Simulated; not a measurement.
InN, point defects

The reference is a 16-atom supercell of InN in the wurtzite structure (space group P6_3mc, No. 186; a = 3.5805 Å, c = 5.7878 Å) at its relaxed geometry.

One neutral defect a cell, atoms relaxed at fixed cell.

Level of theory: PBE, no SOC.

```json
[
 {"variant": "perfect supercell", "largest displacement of a host atom from its site in the perfect cell": "–", "pressure": "0.0 GPa"},
 {"variant": "Li interstitial (started 2.19 Å from the nearest host atom)", "largest displacement of a host atom from its site in the perfect cell": "0.14 Å", "pressure": "4.3 GPa"},
 {"variant": "N vacancy, symmetric start", "largest displacement of a host atom from its site in the perfect cell": "0.08 Å", "pressure": "-0.6 GPa"},
 {"variant": "H interstitial (started 2.19 Å from the nearest host atom)", "largest displacement of a host atom from its site in the perfect cell": "0.05 Å", "pressure": "1.0 GPa"},
 {"variant": "N interstitial (started 2.29 Å from the nearest host atom)", "largest displacement of a host atom from its site in the perfect cell": "0.57 Å", "pressure": "7.5 GPa"},
 {"variant": "Li interstitial (started 2.29 Å from the nearest host atom)", "largest displacement of a host atom from its site in the perfect cell": "0.14 Å", "pressure": "4.3 GPa"}
]
```

In so small a cell the defect repeats every few ångströms: this is an ordered compound, not a dilute defect. The mesh was chosen for an insulator and is coarse for the gapless case. Defects with a symmetric start kept the site's symmetry and may sit on a saddle; the others started slightly shaken. All final runs are without spin polarisation.
